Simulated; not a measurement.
A periodic model of amorphous Si$_{40}$Ge$_{8}$:

```xyz
48
Lattice="10.0538 0.0000 0.0000 0.0000 10.0538 0.0000 0.0000 0.0000 10.0538" Properties=species:S:1:pos:R:3 pbc="T T T"
Si     9.8455     4.5774     2.6675
Si     4.7013     0.8161     1.1777
Si     1.6701     9.3257     9.7923
Si     3.4613     8.8225     1.1899
Si     5.7427     5.0858     5.6956
Si     0.3833     2.4855     9.6075
Si     5.4468     4.9721     8.0308
Si     1.4479     0.9064     8.1433
Si     6.6782     2.8918     8.1977
Si     3.2140     7.5472     4.4752
Si     5.4550     0.9848     9.0093
Si     8.2885     6.0373     8.9036
Si     8.8289     3.7536     8.4535
Si     6.1382     6.9066     9.1558
Si     6.1601     0.2064     2.9322
Si     0.8567     2.4796     3.2174
Si     4.7837     9.4646     4.6776
Si     7.3692     6.1562     4.3331
Si     1.1260     5.9748     1.2849
Si     4.0448     5.2915     4.1056
Si     0.6762     6.3467     7.6039
Si     4.1500     1.5843     5.4830
Si     9.4808     0.9583     4.3086
Si     5.2937     4.8426     2.0700
Si     1.7513     7.9369     2.6212
Si     2.7459     7.2898     6.8244
Si     7.4302     2.0182     3.8385
Si     8.7526     9.1138     8.3907
Si     9.6661     5.8245     4.7278
Si     9.6072     9.1242     2.7513
Si     7.3184     8.1525     2.8007
Si     2.1129     3.9714     0.3314
Si     3.5908     1.6706     7.7414
Si     0.6509     7.8047     5.6562
Si     7.4667     4.2079     2.7818
Si     6.4072     9.0389     8.1764
Si     0.1871     7.4608     9.6235
Si     8.4640     7.2274     6.8432
Si     3.8020     2.9879     1.7123
Si     3.0145     3.0423     3.9566
Ge     2.1870     4.8244     6.3463
Ge     6.2614     2.7125     5.7904
Ge     3.3095     3.9595     8.3345
Ge     5.4439     7.1893     1.3213
Ge     7.0334     9.0609     5.8355
Ge    10.0173    10.0516     6.4635
Ge     9.8695     3.8740     6.1758
Ge     0.5382     0.8473     1.3284
```

The numbers are results of PBE, scalar-relativistic without spin-orbit coupling (plane waves to 420 eV, PAW), not measurements.

Preparation: random packing, a CHGNet melt and quench, and a DFT relaxation. The hot cell started wider than the set density and was brought back towards it in steps. It is the lowest in DFT energy of 2 quenches. It is a model cell: composition and starting density were chosen by hand, and all elements were melted together. No dispersion term was used. A short ab initio anneal came between quench and relaxation. Its density started from a set value of 2.73 and ended at 2.79 g/cm³. The quench (nominally 100 K/ps over its main leg) was far faster than any real one, so the model tends to hold more defects than a real film. A cell of this size samples the disorder only roughly. The volume was free in the relaxation, at fixed shape. Stress components on the final sampling reach 3.8 GPa. On a 2×2×2 Γ-centred mesh force components of up to 0.30 eV/Å stay, since the relaxation ran on one k-point at (1/4, 1/4, 1/4).

Neighbours within Si-Si 2.68 Å, Si-Ge 2.74 Å, Ge-Ge 2.78 Å count as bonded.

Give the coordination numbers, mean bond lengths and angles.


```json
{
  "Mean coordination of Si": "4.10 (36 with 4, 4 with 5)",
  "Mean coordination of Ge": "3.75 (2 with 3, 6 with 4)",
  "Mean Si-Si bond": "2.407 Å (spread 0.058 Å, 69 counted)",
  "Mean Si-Ge bond": "2.463 Å (spread 0.066 Å, 26 counted)",
  "Mean Ge-Ge bond": "2.501 Å (spread 0.059 Å, 2 counted)",
  "Bond angle at Si": "mean 106.2°, spread 18.3°",
  "Bond angle at Ge": "mean 106.6°, spread 19.6°"
}
```

Which atoms depart from the most common coordination of their element?

Si21 has 5 (Si37 2.36 Å, Si26 2.40 Å, Si34 2.43 Å, Ge41 2.49 Å, Si38 2.55 Å; Si12 at 2.78 Å just beyond); Si34 has 5 (Si29 2.42 Å, Si21 2.43 Å, Si26 2.45 Å, Ge46 2.48 Å, Si38 2.60 Å); Si37 has 5 (Si21 2.36 Å, Si3 2.39 Å, Si19 2.46 Å, Si12 2.52 Å, Si28 2.54 Å); Si38 has 5 (Si12 2.39 Å, Si28 2.46 Å, Ge45 2.53 Å, Si21 2.55 Å, Si34 2.60 Å); Ge45 has 3 (Si36 2.42 Å, Si38 2.53 Å, Si17 2.56 Å); Ge47 has 3 (Si29 2.44 Å, Si13 2.51 Å, Ge41 2.56 Å).
